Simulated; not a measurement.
Consider the following.

```
CELL_PARAMETERS angstrom
      4.24881     0.00000     0.00000
      0.00000     4.24881     0.00000
      0.00000     0.00000    27.01746
ATOMIC_POSITIONS crystal
  S  0.25000 0.75000 0.28135
  Pb 0.75000 0.25000 0.28161
  S  0.75000 0.25000 0.38584
  Pb 0.25000 0.75000 0.38619
  S  0.25000 0.75000 0.50000
  Pb 0.75000 0.25000 0.50000
  S  0.75000 0.25000 0.61416
  Pb 0.25000 0.75000 0.61381
  S  0.25000 0.75000 0.71865
  Pb 0.75000 0.25000 0.71839
```

No spin polarisation.

Computed with DFT with PBE, PAW potentials and a 420 eV plane-wave cutoff, no spin-orbit coupling. Settings: 8×8×1 k-points, 0.05 eV Fermi–Dirac smearing. The cell is a slab with vacuum along z.

Problem. Predict the gap character.

Solution. Direct at X.

Problem. What band gap does the calculation give?

Solution. 0.88 eV.

Problem. What layer's space group (with vacuum) does the calculation give?

Solution. P4/mmm (No. 123).

Spin-orbit coupling, missing from the scalar runs, can matter with Pb. Stability against distortions was not tested. The cell was made from PbS in the rock salt structure (space group Fm-3m, No. 225) by this change: a free-standing slab of 5 layers (10 atoms, 2 a layer) is cut normal to the z axis, with 15 Å of vacuum and the in-plane cell held at bulk.
